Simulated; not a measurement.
Consider a (111) superlattice of 3 double layers of MgTe and 6 of CdSe (both in the zinc blende type), in-plane lattice that of CdSe; the cell holds Mg3Te3Cd6Se6 (MgTe and CdSe held in this type, which need not be the stable form). Offsets are the edge of CdSe less that of MgTe. Slopes are taken along the normal, in the direction that leads from each cation to the anion bonded straight above it.

Methods: PBE (plane waves to 420 eV, PAW); HSE06 (plane waves to 420 eV, PAW). Geometries and values that name no level are of the first. Scalar-relativistic, without spin–orbit coupling; with elements this heavy it can move edges by tenths of an eV. Its k-point mesh 6×6×1, Fermi–Dirac width 0.01 eV. HSE06 ran on meshes of its own (6×6×2); its edges and gaps are taken over the mesh and over extra points off it, mostly where PBE has its edges.

### Question
Predict its period, gap and band alignment.

### Answer
The period is 33.11 Å and the in-plane lattice vector is 4.381 Å. The strain of bulk MgTe held on this lattice, in plane and along the normal comes out as -4.82 %, then +3.81 %, the PBE gap of the superlattice over the mesh and listed points off it comes out as 0.20 eV and the slope of the mean potential energy in MgTe is -2.1 MV/cm × e. The slope of the mean potential energy in CdSe is -0.1 MV/cm × e. The valence offset, CdSe less MgTe (PBE) is -0.29 eV and the conduction offset, CdSe less MgTe (PBE) is -2.02 eV. The alignment (PBE) comes out as type II (staggered), the valence offset, CdSe less MgTe (HSE06 edges on the PBE line-up) is -0.34 eV and the conduction offset, CdSe less MgTe (HSE06 edges on the PBE line-up) is -1.98 eV. The alignment (HSE06 edges on the PBE line-up) is type II (staggered).
